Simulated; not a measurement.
**What tensor shear ε_xy = +1.67 % does to Cu3N**

Start from Cu3N (space group Pm-3m, No. 221; a = 3.765 Å). Axes: x, y, z lie along the cube axes.

The change: tensor shear ε_xy = +1.67 % (engineering shear γ = 0.0334), atoms relaxed at fixed cell.

Calculations: DFT with PBEsol, PAW potentials and a 420 eV plane-wave cutoff, spin-orbit coupling left out. Γ-centred 12×12×12 mesh, Fermi–Dirac width 0.05 eV.

| quantity | base | changed | shift |
|---|---|---|---|
| volume per atom | 13.34 Å³ | 13.34 Å³ | 0.00 Å³ |
| shortest interatomic distance | 1.882 Å | 1.882 Å | 0.000 Å |
| energy relative to the base (free energy F) | 0 meV/atom | +0.9 meV/atom | +0.9 meV/atom |
| pressure (mean of the normal stresses, compression positive) | 0.0 GPa | 0.0 GPa | 0.0 GPa |
| band gap | zero | zero | – |
| stress (xx, yy, zz, yz, xz, xy; compression positive) (rough) | – | (0.0, 0.0, 0.0, 0.0, 0.0, -0.7) GPa | – |

Final structure:

```
CELL_PARAMETERS angstrom
      3.76491     0.06287     0.00000
      0.06287     3.76491     0.00000
      0.00000     0.00000     3.76491
ATOMIC_POSITIONS crystal
  Cu 0.50000 0.00000 0.00000
  Cu 0.00000 0.50000 0.00000
  Cu 0.00000 0.00000 0.50000
  N  0.00000 0.00000 0.00000
```

Without a gap, meshes like the base's 12×12×12 leave anisotropic stresses uncertain by several tenths of a GPa, and small strain energies with them. The cells carry an imposed strain or load. Whether these cells are dynamically stable was not tested. All final runs are without spin polarisation. Gaps under 0.05 eV, about the width of the smearing, are given as zero. A zero or small gap of Cu3N can be the functional's error rather than a property of the material.
